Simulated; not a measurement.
The parent structure is Fe in the hcp (Mg type) structure (space group P6_3/mmc, No. 194; a = 2.4289 Å, c = 3.8416 Å; non-magnetic; a cell from a computed database, its experimental status unchecked).

Computed with PBEsol (PAW; 420 eV plane waves; scalar-relativistic without spin-orbit coupling).

One change was made to it. Results:

The c/a ratio goes up by 0.086 to 1.668; the volume per atom rises by 6.51 Å³ to 16.32 Å³.

### Question
What was done to the base?
(A) Fe → Al
(B) Fe → Rh
(C) Fe → Co

### Answer
A, Fe → Al. For comparison, the volume per atom in the other runs: Fe → Co gives 10.38 Å³; Fe → Rh gives 13.56 Å³.

The magnetic state is the one reached from the starting moments; the real material's order can differ, and small cells can't hold many antiferromagnetic ones. No phonon test of stability was made. For Al and Rh in this form, whether it has been made was not checked. Starting moments died away, wholly or in part, for the base; another magnetic solution may exist. Spin-polarised in the final run: Co; the other runs are not. Rh lies near a magnetic instability that expansion can trigger; it was not tested. Rh has a high density of states at the Fermi level and may be magnetic at this level. This is not the structure that Al has at room temperature and ambient pressure. This is not the structure that Fe has at room temperature and ambient pressure. This is not the structure that Rh has at room temperature and ambient pressure.
